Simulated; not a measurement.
## SiC: response to strain

The parent structure is SiC (space group P6_3mc, No. 186; a = 3.0941 Å, c = 10.1292 Å). Axes: x lies along a and z along c of the hexagonal cell.

Strains are applied to the cell and any free atomic positions relax; under biaxial strain the out-of-plane vector relaxes too; under stress the whole cell relaxes.

Method: PBE, PAW, cutoff 420 eV, scalar-relativistic without spin-orbit coupling, earlier PAW set.

| variant | smallest direct gap | band gap | volume per atom | gap character |
|---|---|---|---|---|
| base | 3.34 eV | 2.22 eV | 10.50 Å³ | indirect, Γ → M |
| biaxial strain −1.66 %, plane normal [001], relaxed out of plane | 3.28 eV | 2.09 eV | 10.19 Å³ | indirect, Γ → M |
| biaxial strain −1.54 %, plane normal [001], relaxed out of plane | 3.28 eV | 2.10 eV | 10.21 Å³ | indirect, Γ → M |
| biaxial strain −0.90 %, plane normal [001], relaxed out of plane | 3.31 eV | 2.16 eV | 10.33 Å³ | indirect, Γ → M |
| uniaxial strain ε_zz = −1.73 % | 3.40 eV | 2.21 eV | 10.32 Å³ | indirect, Γ → M |
| uniaxial stress, 5 GPa compression along z | ? | ? | ? | indirect, Γ → M |
| tensor shear ε_xz = +1.93 % | 3.26 eV | 2.03 eV | 10.49 Å³ | indirect, Γ → V₂ |
| uniaxial stress, 0.5 GPa tension along x | 3.34 eV | 2.22 eV | 10.51 Å³ | indirect, Γ → Y |

Question: Complete the table.

Answer: 
- uniaxial stress, 5 GPa compression along z, smallest direct gap: 3.38 eV
- uniaxial stress, 5 GPa compression along z, band gap: 2.24 eV
- uniaxial stress, 5 GPa compression along z, volume per atom: 10.42 Å³

Stability under load was not tested beyond the relaxation. Labels are those of the standard path for the cell's own space group.
